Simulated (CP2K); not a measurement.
```
CELL_PARAMETERS angstrom
      7.74151     0.00000     0.00000
      6.45001     4.28116     0.00000
      6.45001     1.94578     3.81344
ATOMIC_POSITIONS crystal
  Te 0.50228 0.50228 0.50228
  Pb 0.74470 0.74470 0.74470
  Pb 0.25530 0.25530 0.25530
  Se 0.00000 0.00000 0.00000
```

Method of the run: LDA (Pade form), GPW, TZVP-MOLOPT-SR-GTH basis, GTH-PADE potentials (GTH_POTENTIALS) (CP2K). The SCF threshold EPS_SCF is 1e-12, with at most 100 iterations (MAX_SCF).

The set-up and first iterations of a CP2K log for TePb2Se (R3m, 4 atoms in the cell):

```
 GLOBAL| Method name                                                        CP2K
 GLOBAL| Project name                                                    tepb2se
 GLOBAL| Run type                                                   ENERGY_FORCE

 CELL| Volume [angstrom^3]:                                           126.387612
 CELL| Vector a [angstrom]:       7.742     0.000     0.000   |a| =     7.741509
 CELL| Vector b [angstrom]:       6.450     4.281     0.000   |b| =     7.741508
 CELL| Vector c [angstrom]:       6.450     1.946     3.813   |c| =     7.741509
 CELL| Angle (b,c), alpha [degree]:                                    33.574059
 CELL| Angle (a,c), beta  [degree]:                                    33.574057
 CELL| Angle (a,b), gamma [degree]:                                    33.574055
 CELL| Numerically orthorhombic:                                              NO
   [... lines left out ...]
 BRILLOUIN| K-point symmetry accuracy                               0.100000E-05
 BRILLOUIN| K-Point point group symmetrization                               OFF
 BRILLOUIN| Wavefunction type                                            COMPLEX
 BRILLOUIN| List of Kpoints [2 Pi/Bohr]                                       14
 BRILLOUIN| Number           Weight            X              Y              Z
 BRILLOUIN|     1           0.07407       -0.33333       -0.33333       -0.33333
 BRILLOUIN|     2           0.07407       -0.33333       -0.33333        0.00000
 BRILLOUIN|     3           0.07407       -0.33333       -0.33333        0.33333
   [... 11 lines left out ...]
 *******************************************************************************

 Extrapolation method: initial_guess

 Re-scaling the density matrix to get the right number of electrons
                  # Electrons              Trace(P)               Scaling factor
                           20                20.000                        1.000

 Number of electrons:                                                         20
 Number of occupied orbitals:                                                 10
 Number of molecular orbitals:                                                15

 Number of orbital functions:                                                 68
 Number of independent orbital functions:                                     68
 SCF WAVEFUNCTION OPTIMIZATION

  Step     Update method      Time    Convergence         Total energy    Change
     1 NoMix/Diag. 0.20E+00      -     3.31633971       -25.0733694029 -2.51E+01
     2 Broy./Diag. 0.20E+00      -     0.09796660       -24.9783979615  9.50E-02
     3 Broy./Diag. 0.20E+00      -     0.37837455       -25.0351202097 -5.67E-02
     4 Broy./Diag. 0.20E+00      -     0.05222058       -25.2073890796 -1.72E-01
     5 Broy./Diag. 0.20E+00      -     0.10399229       -25.1100390581  9.74E-02
     6 Broy./Diag. 0.20E+00      -     0.00489114       -25.1023589984  7.68E-03
```

Problem. How does the run end?

Solution. The run ended unconverged after 100 iterations. The energy had settled to all printed digits, but the convergence measure hovered around 1e-11 and stayed above the very tight threshold of 1e-12. CP2K therefore aborted before it gave forces. The log goes on:

```
   [... 90 lines left out ...]
    97 Broy./Diag. 0.20E+00      -     5.5933E-12       -25.0815909166  3.55E-15
    98 Broy./Diag. 0.20E+00      -     5.0124E-12       -25.0815909166  3.55E-15
    99 Broy./Diag. 0.20E+00      -     1.5260E-11       -25.0815909166 -1.07E-14
   100 Broy./Diag. 0.20E+00      -     1.7031E-11       -25.0815909166 -3.62E-13
  Leaving inner SCF loop after reaching   100 steps.

  Overlap energy of the core charge distribution:               0.00000000001929
  Self energy of the core charge distribution:                -52.19283796865764
  Core Hamiltonian energy:                                     10.69627378496731
  Hartree energy:                                              22.22586134382835
  Exchange-correlation energy:                                 -5.81088807679722

  Total energy:                                               -25.08159091663992

 *******************************************************************************
 *   ___                                                                       *
 *  /   \                                                                      *
 * [ABORT]                                                                     *
 *  \___/     SCF run NOT converged. To continue the calculation regardless,   *
   [... lines left out ...]
 * /| |                                                                        *
 * / \                                                            qs_scf.F:702 *
 *******************************************************************************

 ===== Routine Calling Stack =====

            4 scf_env_do_scf
            3 qs_energies
            2 qs_forces
            1 CP2K
Abort(1) on node 0 (rank 0 in comm 0): application called MPI_Abort(MPI_COMM_WORLD, 1) - process 0
```

The starting cell comes from a database of computed structures (which also holds hypothetical and non-ambient phases and stackings), without a prior relaxation at this level. Its lattice was rescaled by up to half a per cent. One atom was moved a little off its site on purpose. Values carry the incompleteness of an atom-centred basis.

The run was DFT LDA (Pade form), GPW, TZVP-MOLOPT-SR-GTH basis, GTH-PADE potentials (GTH_POTENTIALS). Main settings of its input:

| key | value |
|---|---|
| CUTOFF | 400 Ry |
| REL_CUTOFF | 40 Ry |
| KPOINTS/SCHEME | MONKHORST-PACK 3 3 3 |
| XC_FUNCTIONAL | PADE |
| Te/BASIS_SET | TZVP-MOLOPT-SR-GTH-q6 |
| Te/POTENTIAL | GTH-PADE-q6 |
| Pb/BASIS_SET | TZVP-MOLOPT-SR-GTH-q4 |
| Pb/POTENTIAL | GTH-PADE-q4 |
| Se/BASIS_SET | TZVP-MOLOPT-SR-GTH-q6 |
| Se/POTENTIAL | GTH-PADE-q6 |
| METHOD | GPW |
| EPS_DEFAULT | 1e-11 |
